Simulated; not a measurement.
# A computed series for BaTe: pressure series

The reference is BaTe in the rock salt structure (space group Fm-3m, No. 225; a = 6.941 Å).

Cell and atoms are relaxed at each pressure.

Levels (PAW): PBEsol (420 eV, without spin-orbit coupling); HSE06 (420 eV, no spin-orbit coupling).

| pressure (GPa) | band gap, PBEsol (eV) | band gap, HSE06 (eV) |
|---|---|---|
| -1 | 1.53 | 2.31 |
| 0 | 1.46 | 2.23 |
| 0.3 | 1.44 | 2.21 |
| 0.7 | 1.42 | 2.18 |
| 1.5 | 1.37 | 2.13 |
| 3 | ? | ? |
| 5 | 1.16 | 1.91 |
| 7.5 | 1.04 | 1.77 |
| 10 | 0.92 | 1.64 |

Question: Fit E_g = E₀ + αP + βP² to the rows shown and predict the withheld row.

Answer: Least squares on the printed values gives 

- PBEsol: E₀ = 1.46 eV, α = -65.1 meV/GPa, β = 1.1 meV/GPa² (largest residual 0.00 eV); this predicts 1.28 eV, and the run gives 1.27 eV, in agreement
- HSE06: E₀ = 2.23 eV, α = -70.6 meV/GPa, β = 1.2 meV/GPa² (largest residual 0.01 eV); this predicts 2.03 eV, and the run gives 2.03 eV, in agreement.

Single points use the geometry relaxed with PBEsol. HSE06 was sampled on its mesh, a few special points and the semilocal edge points, so its gap is an upper bound. Spin-orbit coupling, missing from the scalar runs, can matter with Te. Load acts through the strain it causes; cell and atoms are relaxed under it. Whether these cells are dynamically stable was not tested. Competing high-pressure phases were not computed.
